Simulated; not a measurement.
Consider Ti$_{3}$InN in the anti-perovskite structure (space group Pm-3m, No. 221; a = 4.1497 Å; a cell from a computed database, its experimental status unchecked).

The other end (x = 1) is Ti3InP in the anti-perovskite structure (space group Pm-3m, No. 221; a hypothetical phase, not in the database extracts checked): 18.47 Å³/atom, gap zero; this end may not be an ambient phase.

The values are results of an electronic-structure code, PBEsol, PAW, cutoff 420 eV, without spin-orbit coupling, not measurements.

Base values:

The volume per atom is 14.29 Å³.

One thing is altered: a fraction x = 0.5 of the N sites is given to P, ordered in a cell of 10 atoms (starting symmetry P4/mmm) and fully relaxed.

Starting cell:

```xyz
10
Lattice="-4.3428 0.0000 0.0000 0.0000 -4.3428 -4.3428 0.0000 -4.3428 4.3428" Properties=species:S:1:pos:R:3 pbc="T T T"
Ti     0.0000    -6.5142     2.1714
Ti     0.0000    -2.1714     2.1714
Ti    -2.1714    -4.3428    -2.1714
Ti    -2.1714    -4.3428     2.1714
Ti    -2.1714    -6.5142     0.0000
Ti    -2.1714    -2.1714     0.0000
In     0.0000     0.0000     0.0000
In     0.0000    -4.3428     0.0000
P     -2.1714    -6.5142     2.1714
N     -2.1714    -2.1714     2.1714
```

What does the calculation give for the volume per atom after the change?

The volume per atom rises by 2.05 Å³, from 14.29 Å³ to 16.34 Å³.

These are small ordered cells, not random alloys; other orderings at the same x differ. Stability against distortions was not tested. All final runs are without spin polarisation.
